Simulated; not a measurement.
## GeSi3 (model structure, P-4m2, No. 115, 4 atoms in the cell): band gap by level of theory

No measured value is used here.

| level (code) | value (eV) |
|---|---|
| LDA | [?] |
| PBE+SOC | 0.32 (indirect) |
| r²SCAN+SOC | 0.50 (indirect) |
| HSE06+SOC | 0.86 (indirect) |
| G0W0@PBEsol+SOC | 0.80 |

Question: What belongs in the gaps?

Answer: 
- LDA, value (eV): 0.25 (indirect)

Computed values are for a static lattice. Levels without +SOC have no spin–orbit coupling; where heavier elements are present it shifts gaps, mostly down, and can invert bands.  G0W0@PBEsol+SOC: filled d or f shells below the valence bands can shift G0W0 gaps through exchange with them, which wasn't tested here. G0W0@PBEsol+SOC: spin–orbit coupling enters as the shift of the gap found with a semilocal functional. G0W0@PBEsol+SOC: a quasiparticle level at a band edge is in doubt. The density-functional values share one cell (a = 3.88 Å, c = 5.48 Å); the G0W0 value is at a slightly strained one (a = 3.90 Å, c = 5.42 Å), so part of its difference from the other rows can come from the cell. Cutoffs and k meshes differ between the levels. The program's density-functional and Hartree–Fock values are scalar-relativistic unless marked +SOC, with PAW data made under PBE.

A model structure was made by putting elements into a prototype or built by hand; it is no filed structure, need not be a known phase, and can be a saddle point held by its symmetry.
